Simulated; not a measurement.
Consider the energy of the reaction between neutral defects in SiC (4H, P6₃mc). Reaction: cell B → cell A + Si (diamond). The sign is products less reactants.

Cell A: a supercell of 96 sites of SiC (4H, P6₃mc) with one empty Si site amid 4 C; W on a Si site (4 C at 1.86–2.01 Å); the closest two of these centres are 3.0 Å apart; spin state with PBE: parallel moments, net moment 2.0 μB a cell, k-point mesh 3×2×2.
```
CELL_PARAMETERS angstrom
      9.28236     0.00000     0.00000
      0.00000    10.71835     0.00000
      0.00000     0.00000    10.12934
ATOMIC_POSITIONS crystal
  Si 0.16594 0.08264 0.93814
  Si 0.33332 0.16659 0.43767
  Si 0.99919 0.99982 0.68724
  Si 0.99954 0.00000 0.18756
  C  0.16544 0.08266 0.74994
  C  0.33285 0.16655 0.25019
  C  0.99993 0.00025 0.50006
  C  0.99945 0.99970 0.00028
  Si 0.99930 0.33323 0.93825
  Si 0.16353 0.41571 0.43619
  Si 0.16325 0.24749 0.68784
  Si 0.16598 0.24923 0.18853
  C  0.99991 0.33263 0.75009
  C  0.16607 0.41637 0.24947
  C  0.16683 0.25022 0.50076
  C  0.16552 0.24901 0.00158
  Si 0.16477 0.58389 0.93995
  Si 0.33384 0.67135 0.43513
  Si 0.99307 0.49789 0.68585
  Si 0.99927 0.49990 0.18756
  C  0.15965 0.58568 0.75039
  C  0.33316 0.66768 0.24819
  C  0.99982 0.49990 0.49934
  C  0.99947 0.49966 0.00067
  Si 0.99863 0.83316 0.93705
  Si 0.16611 0.91744 0.43720
  Si 0.16518 0.75331 0.68741
  Si 0.16581 0.75047 0.18726
  C  0.99879 0.83450 0.74915
  C  0.16637 0.91681 0.24935
  C  0.16620 0.75066 0.50000
  C  0.16622 0.75038 0.99982
  Si 0.50017 0.08306 0.93770
  Si 0.66749 0.16680 0.43783
  Si 0.33199 0.00057 0.68741
  Si 0.33304 0.00020 0.18767
  C  0.49916 0.08078 0.74951
  C  0.66703 0.16677 0.25016
  C  0.33282 0.00038 0.50014
  C  0.33303 0.00004 0.00037
  Si 0.33387 0.32989 0.94381
  Si 0.50499 0.41577 0.43707
  Si 0.50440 0.24720 0.68736
  Si 0.50011 0.24920 0.18867
  C  0.33374 0.32253 0.75703
  C  0.49897 0.41588 0.24850
  C  0.49959 0.24967 0.50028
  C  0.50075 0.24888 0.00258
  Si 0.50062 0.58393 0.94157
  Si 0.66718 0.66600 0.43894
  W  0.33874 0.49785 0.68976
  Si 0.33283 0.49978 0.18868
  C  0.48566 0.59655 0.75901
  C  0.66628 0.66795 0.24913
  C  0.33358 0.50253 0.49288
  C  0.33231 0.49906 0.00068
  Si 0.33311 0.83362 0.93747
  Si 0.50033 0.91805 0.43743
  Si 0.49988 0.75472 0.68641
  Si 0.50060 0.75129 0.18780
  C  0.33175 0.83536 0.74954
  C  0.49985 0.91769 0.24977
  C  0.50025 0.75150 0.49984
  C  0.49968 0.75109 0.00115
  Si 0.83313 0.08376 0.93719
  Si 0.99930 0.16651 0.43770
  Si 0.66747 0.00022 0.68772
  Si 0.66685 0.00043 0.18756
  C  0.83430 0.08250 0.74925
  C  0.99992 0.16631 0.25021
  C  0.66688 0.00047 0.50038
  C  0.66670 0.00011 0.00016
  Si 0.66696 0.33334 0.93695
  Si 0.83234 0.41680 0.43810
  Si 0.83267 0.25047 0.68743
  Si 0.83372 0.25003 0.18766
  C  0.66735 0.31769 0.75558
  C  0.83427 0.41602 0.24859
  C  0.83381 0.24997 0.50013
  C  0.83372 0.24985 0.00116
  Si 0.83218 0.58306 0.93605
  Si 0.99912 0.66687 0.43744
  Si 0.66698 0.50029 0.18917
  C  0.84533 0.58992 0.75430
  C  0.99972 0.66675 0.24938
  C  0.66786 0.50008 0.48531
  C  0.66626 0.49992 0.00055
  Si 0.66677 0.83341 0.93767
  Si 0.83323 0.91681 0.43748
  Si 0.83152 0.74859 0.68684
  Si 0.83271 0.75045 0.18749
  C  0.66681 0.83421 0.74955
  C  0.83319 0.91703 0.24966
  C  0.83329 0.75065 0.49981
  C  0.83271 0.75008 0.00060
```

Cell B: a supercell of 96 sites of SiC (4H, P6₃mc) with W on a Si site (4 C at 2.02–2.08 Å); spin state with PBE: net moment 2.0 μB a cell, k-point mesh 3×2×2.
```
CELL_PARAMETERS angstrom
      9.28236     0.00000     0.00000
      0.00000    10.71835     0.00000
      0.00000     0.00000    10.12934
ATOMIC_POSITIONS crystal
  Si 0.16612 0.08258 0.93770
  Si 0.33337 0.16654 0.43759
  Si 0.99835 0.00011 0.68753
  Si 0.99974 0.00000 0.18784
  C  0.16501 0.08056 0.74974
  C  0.33337 0.16676 0.24967
  C  0.99959 0.00001 0.50018
  C  0.99952 0.00005 0.00062
  Si 0.00022 0.33335 0.93792
  Si 0.16650 0.41631 0.43649
  Si 0.16454 0.24599 0.68689
  Si 0.16607 0.24940 0.18805
  C  0.00052 0.33339 0.74966
  C  0.16631 0.41631 0.24800
  C  0.16637 0.24952 0.49969
  C  0.16556 0.24887 0.00136
  Si 0.16289 0.58541 0.93982
  Si 0.33337 0.66708 0.43664
  Si 0.99713 0.49997 0.68668
  Si 0.99948 0.49973 0.18812
  C  0.15219 0.59138 0.75448
  C  0.33337 0.66724 0.24798
  C  0.99999 0.49984 0.49960
  C  0.99899 0.49958 0.00148
  Si 0.99943 0.83387 0.93763
  Si 0.16653 0.91719 0.43757
  Si 0.16427 0.75368 0.68685
  Si 0.16648 0.75083 0.18807
  C  0.99791 0.83517 0.74974
  C  0.16664 0.91729 0.24985
  C  0.16652 0.75050 0.49968
  C  0.16626 0.75143 0.00133
  Si 0.50062 0.08258 0.93770
  Si 0.66719 0.16644 0.43747
  Si 0.33337 0.99971 0.68784
  Si 0.33337 0.00025 0.18765
  C  0.50173 0.08056 0.74974
  C  0.66723 0.16645 0.24986
  C  0.33337 0.00007 0.50046
  C  0.33337 0.00001 0.00014
  Si 0.33337 0.32899 0.93970
  Si 0.50025 0.41631 0.43649
  Si 0.50220 0.24599 0.68689
  Si 0.50068 0.24940 0.18805
  C  0.33337 0.31717 0.75442
  C  0.50043 0.41631 0.24800
  C  0.50037 0.24952 0.49969
  C  0.50118 0.24887 0.00136
  Si 0.50386 0.58541 0.93982
  Si 0.66672 0.66667 0.43758
  W  0.33337 0.49959 0.70042
  Si 0.33337 0.49994 0.18647
  C  0.51455 0.59138 0.75447
  C  0.66665 0.66664 0.24964
  C  0.33337 0.49994 0.49488
  C  0.33337 0.49987 0.99546
  Si 0.33337 0.83334 0.93784
  Si 0.50022 0.91719 0.43757
  Si 0.50248 0.75368 0.68685
  Si 0.50026 0.75083 0.18807
  C  0.33337 0.83323 0.74967
  C  0.50011 0.91729 0.24985
  C  0.50022 0.75050 0.49968
  C  0.50048 0.75143 0.00133
  Si 0.83337 0.08371 0.93780
  Si 0.99956 0.16644 0.43747
  Si 0.66840 0.00011 0.68753
  Si 0.66700 0.00000 0.18784
  C  0.83337 0.08462 0.74979
  C  0.99951 0.16644 0.24986
  C  0.66716 0.00001 0.50018
  C  0.66722 0.00005 0.00062
  Si 0.66653 0.33335 0.93792
  Si 0.83337 0.41646 0.43738
  Si 0.83337 0.25048 0.68780
  Si 0.83337 0.24996 0.18763
  C  0.66623 0.33339 0.74966
  C  0.83337 0.41633 0.25005
  C  0.83337 0.25011 0.50044
  C  0.83337 0.25024 0.00028
  Si 0.83337 0.58307 0.93762
  Si 0.00002 0.66667 0.43758
  Si 0.66961 0.49997 0.68668
  Si 0.66726 0.49973 0.18812
  C  0.83337 0.58299 0.74975
  C  0.00010 0.66664 0.24964
  C  0.66675 0.49984 0.49960
  C  0.66775 0.49958 0.00148
  Si 0.66731 0.83387 0.93763
  Si 0.83337 0.91639 0.43755
  Si 0.83337 0.74972 0.68777
  Si 0.83337 0.74979 0.18765
  C  0.66883 0.83517 0.74974
  C  0.83337 0.91634 0.24963
  C  0.83337 0.74975 0.50039
  C  0.83337 0.74977 0.00009
```

Reference: Si (diamond, Fd-3m), 2 atoms in the cell, k-point mesh 10×10×10 on the run's own vectors. Conventional cell: a = 5.470 Å, b = 5.470 Å, c = 5.470 Å, α = 90.00°, β = 90.00°, γ = 90.00°.

Computed with an electronic-structure code (plane waves, PAW), the program's default PAW set, cutoff 420 eV, 500 eV for r2SCAN. The structures are at rest with PBE, within the held lattices; other levels are single points on them. HSE06 runs on coarser k-point meshes, mended by the PBE difference between the two meshes. Neutral cells; Fermi-Dirac smearing of at most 0.05 eV in the solids, energies taken to zero width. The lattices are those relaxed with PBE, so at other levels the solids can be strained, which adds to the spread. Larger cells are relaxed from a start prepared with the learned potential CHGNet, on a coarser mesh till forces fall under 0.03 eV/Å, which some starts already meet. A dispersion term (D3(BJ), or D4 for r2SCAN) was computed beside these levels and is taken off wherever the name lacks it. The PAW files were made for PBE and serve at the other functionals too. Space groups of crystals are read within 0.01 Å. No zero-point or thermal terms. The structures are the rest points that the relaxations reached, not proven lowest. Spin-orbit coupling is left out. No search over spin orders was made beyond those shown. No correction for cell size.

Problem. What value does HSE06 give?

Solution. 5.88 eV, for cell B → cell A + Si (diamond).

Problem. How does the value move with the functional?

Solution. 
```
Functional  value (eV)  less HSE06
----------  ----------  ----------
r2SCAN            5.29       -0.59
```

The levels shown span 0.59 eV, from r2SCAN (5.29) to HSE06 (5.88).

The program is an electronic-structure code.
